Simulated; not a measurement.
A bare W wire along [110], 47 atoms a period, stretched and compressed along its axis from its relaxed period of 4.442 Å, atoms relaxed at each length.

All values below come from PBE (plane waves to 420 eV, PAW). Mesh 1×1×14. No spin polarisation, so a magnetic state wasn't tested. One-dimensional cell, images about 11 Å apart. An idealised model, cut from the bulk lattice. Only distortions within the start's symmetry and period were free. Values not marked SOC lack spin–orbit coupling. Buckling under compression is shut out by symmetry and the short period. Energies are free energies at a Fermi–Dirac width of 0.05 eV, from the unstrained cell.

```
strain (%)  energy (meV a period)  axial force (nN)
----------  ---------------------  ----------------
-3.0                         +637            -15.27
-1.5                         +160             -7.67
0.0                             0             -0.02
+1.5                          ___               ___
+3.0                          ___               ___
+6.0                        +2350            +27.03
```

Q: Fill in the missing entries.

A: 
- +1.5, energy (meV a period): +154
- +1.5, axial force (nN): +7.39
- +3.0, energy (meV a period): +610
- +3.0, axial force (nN): +14.44
